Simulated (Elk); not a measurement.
Worked example: self-consistent single point of AlN (F-43m, 2 atoms in the cell) in Elk

Method of the run: Elk 10.2.4 with LDA (PW92), all-electron FP-LAPW, Elk's shipped species files, default APW+lo basis.

The input file:

```
tasks
  0

rmtscf
  0.83

stype
  0

swidth
  0.0001

maxscl
  100

scale
  5.836674909

avec
    0.0000000000    0.7071067812    0.7071067812
    0.7071067812    0.0000000000    0.7071067812
    0.7071067812    0.7071067812    0.0000000000

atoms
  2
  'Al.in'
  1
  0.0000000000  0.0000000000  0.0000000000    0.0 0.0 0.0
  'N.in'
  1
  0.7500000000  0.7500000000  0.7500000000    0.0 0.0 0.0

ngridk
  7 7 7
```

Output, abridged:

```
│ Elk code version 10.2.4 │

All units are atomic (Hartree, Bohr, etc.)

│ Ground-state run starting from atomic densities │

Lattice vectors :
   0.000000000       4.127152408       4.127152408
   4.127152408       0.000000000       4.127152408
   4.127152408       4.127152408       0.000000000

Unit cell volume      :    140.5987683
Brillouin zone volume :    1.764241724

Muffin-tin inner radius fraction :   0.1000000000E-01

Nuclei treated as point charges

Species :    1 (Al)
 parameters loaded from : Al.in
 name : aluminium
 nuclear charge    :   -13.00000000
 electronic charge :    13.00000000
 atomic mass :    49184.33492
 muffin-tin radius :    1.826000000
 number of radial points in muffin-tin :    397
 atomic positions (lattice), magnetic fields (Cartesian) :
   1 :   0.00000000  0.00000000  0.00000000    0.00000000  0.00000000  0.00000000

Species :    2 (N)
 parameters loaded from : N.in
 name : nitrogen
 nuclear charge    :   -7.000000000
 electronic charge :    7.000000000
 atomic mass :    25532.65214
 muffin-tin radius :    1.494000000
 number of radial points in muffin-tin :    297
 atomic positions (lattice), magnetic fields (Cartesian) :
   1 :   0.75000000  0.75000000  0.75000000    0.00000000  0.00000000  0.00000000

Total number of atoms per unit cell :    2

Spin treatment :
 spin-unpolarised

Number of Bravais lattice symmetries :   48
Number of crystal symmetries         :   24
Crystal has no inversion symmetry
Complex Hermitian eigensolver will be used

k-point grid :      7     7     7
k-point offset :    0.000000000       0.000000000       0.000000000
k-point set is reduced with full crystal symmetry group
Total number of k-points :       30

Muffin-tin radius times maximum |G+k| :    7.000000000
 using average radius
Maximum |G+k| for APW functions       :    4.216867470
Maximum (1/2)|G+k|²                   :    8.890985629
Maximum |G| for potential and density :    12.00000000
 potential will be trimmed for |G| > 2 gkmax
Constant for pseudocharge density :    5
Radial integration step length :    4

G-vector grid sizes :     24    24    24
Number of G-vectors :     4111

Maximum angular momentum used for
 APW functions                      :    8
 outer part of muffin-tin           :    6
 inner part of muffin-tin           :    1

Total nuclear charge    :   -20.00000000
Total core charge       :    6.000000000
Total valence charge    :    14.00000000
Total excess charge     :    0.000000000
Total electronic charge :    20.00000000

Effective Wigner radius, rₛ :    1.188377180

Number of empty states         :    8
Total number of valence states :   15
Total number of core states    :    6

Total number of local-orbitals :   12

Exchange-correlation functional :      3     0     0
 Perdew-Wang/Ceperley-Alder, Phys. Rev. B 45, 13244 (1992)
 gradient requirement :    0
 local density approximation (LDA)

Smearing type :    0
 Gaussian
Smearing width :   0.1000000000E-03
Effective electronic temperature (K) :    31.57750248

Mixing type :    3
 Broyden mixing, J. Phys. A: Math. Gen. 17, L317 (1984)

Kohn-Sham potential initialised from atomic data

│ Self-consistent loop started │
│ Loop number : 1 │
 total energy                :     -299.340256375
│ Loop number : 2 │
 total energy                :     -299.280782466
RMS change in Kohn-Sham potential (target) :   0.3462557014     (  0.1000000000E-05)
Absolute change in total energy (target)   :   0.5947390825E-01 (  0.1000000000E-03)
│ Loop number : 3 │
 total energy                :     -298.110306881
RMS change in Kohn-Sham potential (target) :   0.1798776031     (  0.1000000000E-05)
Absolute change in total energy (target)   :    1.185344062     (  0.1000000000E-03)
│ Loop number : 4 │
 total energy                :     -297.269365899
RMS change in Kohn-Sham potential (target) :   0.7319067219E-01 (  0.1000000000E-05)
Absolute change in total energy (target)   :    1.137276998     (  0.1000000000E-03)
│ Loop number : 5 │
 total energy                :     -296.820512161
RMS change in Kohn-Sham potential (target) :   0.2725805700E-01 (  0.1000000000E-05)
Absolute change in total energy (target)   :   0.7331729870     (  0.1000000000E-03)
│ Loop number : 6 │
 total energy                :     -296.560106107
RMS change in Kohn-Sham potential (target) :   0.7350717179E-02 (  0.1000000000E-05)
Absolute change in total energy (target)   :   0.4436993006     (  0.1000000000E-03)
│ Loop number : 7 │
 total energy                :     -296.440992097
RMS change in Kohn-Sham potential (target) :   0.7774185704E-03 (  0.1000000000E-05)
Absolute change in total energy (target)   :   0.2300388349     (  0.1000000000E-03)
│ Loop number : 8 │
 total energy                :     -296.424390595
RMS change in Kohn-Sham potential (target) :   0.5049540793E-03 (  0.1000000000E-05)
Absolute change in total energy (target)   :   0.7411121116E-01 (  0.1000000000E-03)
│ Loop number : 9 │
 total energy                :     -296.421424275
RMS change in Kohn-Sham potential (target) :   0.3184383277E-03 (  0.1000000000E-05)
Absolute change in total energy (target)   :   0.2149412329E-01 (  0.1000000000E-03)
│ Loop number : 10 │
 total energy                :     -296.420542728
RMS change in Kohn-Sham potential (target) :   0.7634941656E-04 (  0.1000000000E-05)
Absolute change in total energy (target)   :   0.6255077194E-02 (  0.1000000000E-03)
│ Loop number : 11 │
 total energy                :     -296.420466491
RMS change in Kohn-Sham potential (target) :   0.9030225267E-05 (  0.1000000000E-05)
Absolute change in total energy (target)   :   0.1640006590E-02 (  0.1000000000E-03)
│ Loop number : 12 │
 total energy                :     -296.420495363
RMS change in Kohn-Sham potential (target) :   0.1121291204E-05 (  0.1000000000E-05)
Absolute change in total energy (target)   :   0.3811300385E-03 (  0.1000000000E-03)
│ Loop number : 13 │
 total energy                :     -296.420511344
RMS change in Kohn-Sham potential (target) :   0.5385250353E-06 (  0.1000000000E-05)
Absolute change in total energy (target)   :   0.7930116885E-04 (  0.1000000000E-03)
Convergence targets achieved

│ Loop number : 14 │

Energies :
 Fermi                       :     0.211445027453
 sum of eigenvalues          :     -155.339663392
 electron kinetic            :      296.322736300
 core electron kinetic       :      223.190176007
 Coulomb                     :     -568.446493388
 Coulomb potential           :     -419.594918001
 nuclear-nuclear             :     -59.6247574032
 electron-nuclear            :     -598.048553969
 Hartree                     :      89.2268179837
 Madelung                    :     -358.649034387
 xc potential                :     -32.0674816906
 exchange                    :     -22.8204704693
 correlation                 :     -1.47628709353
 total energy                :     -296.420514651

Density of states at Fermi energy :   0.8304857500E-05
 (states/Hartree/unit cell)

Estimated indirect band gap :   0.1304086702
 from k-point      1 to k-point     19
Estimated direct band gap   :   0.1551160959
 at k-point      1

Charges :
 core                        :    6.000000000
 valence                     :    14.00000000
 interstitial                :    3.534247776
 muffin-tins (core leakage)
  species :    1 (Al)
   atom    1                 :    10.75526850     (  0.3547194657E-02)
  species :    2 (N)
   atom    1                 :    5.710483723     (  0.5039100259E-05)
 total in muffin-tins        :    16.46575222
 total calculated charge     :    19.99137576
 total charge                :    20.00000000
 error                       :   0.8624236542E-02

│ Self-consistent loop stopped │
```

The run converged in 14 iterations. The count includes the last loop, which Elk runs after its targets are met. The estimated gaps compare only the k-points of the mesh. This odd, Γ-centred mesh misses X, where zincblende AlN has its conduction-band minimum, so the printed indirect gap is larger than the true one at this level.

The starting cell comes from a database of computed structures (which also holds hypothetical and non-ambient phases and stackings), without a prior relaxation at this level. Values depend on the basis (sphere radii, cutoffs, local orbitals), which need not be converged.
